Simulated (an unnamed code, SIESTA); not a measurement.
An unnamed-code input for a self-consistent single point of Ge3Rh (I4/mmm, 4 atoms in the cell) (DFT, LDA (PW92), plane waves, PAW files made with PBE):

Unnamed-code input:
```yaml
crystal:
  lattice:
    - [-2.12256000, 2.12256000, 3.73765500]
    - [2.12256000, -2.12256000, 3.73765500]
    - [2.12256000, 2.12256000, -3.73765500]
  atoms:
    - { symbol: Ge, position: [0.75000000, 0.25000000, 0.50000000] }
    - { symbol: Ge, position: [0.25000000, 0.75000000, 0.50000000] }
    - { symbol: Ge, position: [0.50000000, 0.50000000, 0.00000000] }
    - { symbol: Rh, position: [0.00000000, 0.00000000, 0.00000000] }
kpoints:
  mp_grid: { grid: [8, 8, 8] }
hamiltonian:
  xc: lda
  pseudopotentials: { paw: { folder: ./paw }, kind: paw }
scf:
  occupations: { method: gaussian, width: 0.05 }
output:
  forces: true
  eigenvalues: true
  stress: true
```

Task: Translate this input to SIESTA.

Result: One input that does it (others would too):

```
# files in the folder: Ge.psml Rh.psml (PseudoDojo LDA standard)
SystemName  Ge3Rh
SystemLabel siesta

NumberOfAtoms                4
NumberOfSpecies              2
%block ChemicalSpeciesLabel
  1 32 Ge
  2 45 Rh
%endblock ChemicalSpeciesLabel
LatticeConstant              4.793807 Ang
%block LatticeVectors
    -0.442771267    0.442771267    0.779684080
     0.442771267   -0.442771267    0.779684080
     0.442771267    0.442771267   -0.779684080
%endblock LatticeVectors
AtomicCoordinatesFormat      ScaledCartesian
%block AtomicCoordinatesAndAtomicSpecies
     0.000000000    0.442771267    0.389842040  1
     0.442771267    0.000000000    0.389842040  1
     0.000000000    0.000000000    0.779684080  1
     0.000000000    0.000000000    0.000000000  2
%endblock AtomicCoordinatesAndAtomicSpecies

XC.functional                LDA
XC.authors                   PW92
PAO.BasisSize                DZP
PAO.EnergyShift              0.005 Ry
MeshCutoff                   400 Ry
%block kgrid.MonkhorstPack
    8   0   0  0.0
    0   8   0  0.0
    0   0   8  0.0
%endblock kgrid.MonkhorstPack
OccupationFunction           MP
OccupationMPOrder            0
ElectronicTemperature        580.23 K

MaxSCFIterations             150
SCF.Mixer.Method             Pulay
SCF.Mixer.Weight             0.1
SCF.Mixer.History            6
SCF.DM.Tolerance             1.0E-05
Diag.ParallelOverK           true
WriteForces                  true
```

Basis settings and potentials, where a program has them, do not carry over. This input uses DFT, LDA PW92, numerical atomic orbitals DZP, PseudoDojo LDA standard norm-conserving potentials (rewritten from UPF to PSML). LDA parametrisations can differ slightly between programs. Both were run: pressure -8.57 GPa in the unnamed code and -5.69 in SIESTA. The unnamed code's pressure is the one without its finite-basis correction.

On the unnamed code: the starting cell comes from a database of computed structures (which also holds hypothetical and non-ambient phases and stackings), without a prior relaxation at this level. Spin polarisation is off. With a pressure of about -9 GPa the cell is away from its equilibrium volume at this level.

On SIESTA: the starting cell comes from a database of computed structures (which also holds hypothetical and non-ambient phases and stackings), without a prior relaxation at this level. Spin polarisation is off. Values carry the incompleteness of an atom-centred basis. With a pressure of about -6 GPa the cell is away from its equilibrium volume at this level.
